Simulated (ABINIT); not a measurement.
# A self-consistent single point of Sr3Ca (Pm-3m, 4 atoms in the cell) with ABINIT

Level of theory: PBEsol, norm-conserving pseudopotentials (PseudoDojo nc-sr-04 PBEsol standard) (plane waves; ABINIT).

Input as run:

```
# Sr3Ca, PseudoDojo nc-sr-04 PBEsol standard
pp_dirpath "./"
pseudos "Sr.upf, Ca.upf"
acell 3*1.0 Angstrom
rprim
         5.9887500000    0.0000000000    0.0000000000
         0.0000000000    5.9887500000    0.0000000000
         0.0000000000    0.0000000000    5.9887500000
natom 4
ntypat 2
znucl 38 20
typat 1 1 1 2
xcart
         0.0000000000    5.6585486644    5.6585486644
         5.6585486644    0.0000000000    5.6585486644
         5.6585486644    5.6585486644    0.0000000000
         0.0000000000    0.0000000000    0.0000000000
ecut 68 Ry
occopt 7
tsmear 0.136 eV
nband 27
kptopt 1
ngkpt 4 4 4
nshiftk 1
shiftk 0 0 0
nstep 100
tolvrs 1.0e-10
prtwf 0
prtden 0
enunit 1
```

The program printed (abridged):

```
 Symmetries : space group Pm -3 m (#221); Bravais cP (primitive cubic)

 -outvars: echo values of preprocessed input variables --------
            acell      1.8897261329E+00  1.8897261329E+00  1.8897261329E+00 Bohr
             ecut      3.40000000E+01 Hartree
           enunit           1
              ixc     -116133
         kptrlatt        4    0    0      0    4    0      0    0    4
          kptrlen      4.52683895E+01
            natom           4
            nband          27
            ngfft          60      60      60
             nkpt          10
            nstep         100
             nsym          48
           ntypat           2
           occopt           7
            rprim      5.9887500000E+00  0.0000000000E+00  0.0000000000E+00
                       0.0000000000E+00  5.9887500000E+00  0.0000000000E+00
                       0.0000000000E+00  0.0000000000E+00  5.9887500000E+00
          spgroup         221
           tolvrs      1.00000000E-10
           tsmear      4.99790825E-03 Hartree
            typat      1  1  1  2
             xred      0.0000000000E+00  5.0000000000E-01  5.0000000000E-01
                       5.0000000000E-01  0.0000000000E+00  5.0000000000E-01
                       5.0000000000E-01  5.0000000000E-01  0.0000000000E+00
                       0.0000000000E+00  0.0000000000E+00  0.0000000000E+00
            znucl       38.00000   20.00000

== DATASET  1 ==================================================================

 Real(R)+Recip(G) space primitive vectors, cartesian coordinates (Bohr,Bohr^-1):
 R(1)= 11.3170974  0.0000000  0.0000000  G(1)=  0.0883619  0.0000000  0.0000000
 R(2)=  0.0000000 11.3170974  0.0000000  G(2)=  0.0000000  0.0883619  0.0000000
 R(3)=  0.0000000  0.0000000 11.3170974  G(3)=  0.0000000  0.0000000  0.0883619
 Unit cell volume ucvol=  1.4494564E+03 bohr^3
 Angles (23,13,12)=  9.00000000E+01  9.00000000E+01  9.00000000E+01 degrees

 getcut: wavevector=  0.0000  0.0000  0.0000  ngfft=  60  60  60
         ecut(hartree)=     34.000   => boxcut(ratio)=   2.01982

12 -116133 2 -1 1834                          pspcod,pspxc,lmax,lloc,mmax
     nproj     2     2     2

12 -116133 2 -1 1746                          pspcod,pspxc,lmax,lloc,mmax
     nproj     2     2     2

   1.99415953E+03                                ecore*ucvol(ha*bohr**3)

_setup2: Arith. and geom. avg. npw (full set) are   13717.547   13717.519

--- !BeginCycle
solver: {iscf: 7, nstep: 100, nline: 4, wfoptalg: 0, }
tolerances: {tolvrs: 1.00E-10, }
...

     iter   Etot(hartree)      deltaE(h)  residm     vres2
 ETOT  1  -141.19999536218    -1.412E+02 3.324E-02 5.226E+00
 ETOT  2  -141.23955625593    -3.956E-02 2.168E-03 6.826E+00
 ETOT  3  -141.23997567488    -4.194E-04 9.267E-04 1.235E+00
 ETOT  4  -141.24006647565    -9.080E-05 7.521E-04 6.160E-03
 ETOT  5  -141.24006777739    -1.302E-06 2.778E-04 1.388E-03
 ETOT  6  -141.24006795618    -1.788E-07 6.773E-04 7.919E-06
 ETOT  7  -141.24006796534    -9.155E-09 3.135E-04 4.787E-07
 ETOT  8  -141.24006796628    -9.439E-10 6.683E-04 9.061E-07
 ETOT  9  -141.24006796646    -1.756E-10 3.019E-04 3.316E-08
 ETOT 10  -141.24006796647    -1.063E-11 4.380E-04 4.968E-10
 ETOT 11  -141.24006796648    -8.015E-12 2.264E-04 3.377E-11

 At SCF step   11       vres2   =  3.38E-11 < tolvrs=  1.00E-10 =>converged.

 Cartesian components of stress tensor (hartree/bohr^3)
  sigma(1 1)=  3.50412603E-05  sigma(3 2)=  0.00000000E+00
  sigma(2 2)=  3.50412603E-05  sigma(3 1)=  0.00000000E+00
  sigma(3 3)=  3.50412603E-05  sigma(2 1)=  0.00000000E+00

 ----iterations are completed or convergence reached----

 reduced coordinates (array xred) for    4 atoms
       0.000000000000      0.500000000000      0.500000000000
       0.500000000000      0.000000000000      0.500000000000
       0.500000000000      0.500000000000      0.000000000000
       0.000000000000      0.000000000000      0.000000000000
 cartesian forces (eV/Angstrom) at end:
    1     -0.00000000000000    -0.00000000000000    -0.00000000000000
    2     -0.00000000000000    -0.00000000000000    -0.00000000000000
    3     -0.00000000000000    -0.00000000000000    -0.00000000000000
    4     -0.00000000000000    -0.00000000000000    -0.00000000000000
 frms,max,avg= 0.0000000E+00 0.0000000E+00   0.000E+00  0.000E+00  0.000E+00 e/A
 length scales=  1.889726132886  1.889726132886  1.889726132886 bohr
              =  1.000000000000  1.000000000000  1.000000000000 angstroms
 Fermi (or HOMO) energy (eV) =   3.79509   Average Vxc (eV)=  -7.52050
 Eigenvalues (   eV  ) for nkpt=  10  k points:
 kpt#   1, nband= 27, wtk=  0.01563, kpt=  0.0000  0.0000  0.0000 (reduced coord)
 -38.49501  -32.67077  -32.65519  -32.65519  -19.53555  -19.53555  -19.53555  -14.73066
 -14.73066  -14.73066  -14.63799  -14.63799  -14.63799  -14.58818  -14.58818  -14.58818
   0.15580    3.11119    3.35276    3.35276    4.25502    4.25502    4.25502    4.77595
   4.77595    4.77595    6.06922
 prteigrs : prtvol=0 or 1, do not print more k-points.

--- !EnergyTerms
comment             : Components of total free energy in Hartree
kinetic             :  4.02981232142162E+01
hartree             :  3.14182743071506E+01
xc                  : -3.19135041789730E+01
Ewald energy        : -8.10254064420690E+01
psp_core            :  1.37579821190629E+00
local_psp           : -1.20012402115339E+02
non_local_psp       :  1.86209479302175E+01
internal            : -1.41238169072891E+02
'-kT*entropy'       : -1.89889358580848E-03
total_energy        : -1.41240067966476E+02
total_energy_eV     : -3.84333770584828E+03
band_energy         : -2.32741704283682E+01
...

-Cartesian components of stress tensor (GPa)         [Pressure= -1.0309E+00 GPa]
- sigma(1 1)=  1.03094930E+00  sigma(3 2)=  0.00000000E+00
- sigma(2 2)=  1.03094930E+00  sigma(3 1)=  0.00000000E+00
- sigma(3 3)=  1.03094930E+00  sigma(2 1)=  0.00000000E+00

 Calculation completed.
```

The run converged in 11 iterations.

The starting cell comes from a database of computed structures (which also holds hypothetical and non-ambient phases and stackings), without a prior relaxation at this level.

Cost on one core of a shared machine: roughly 2 min.
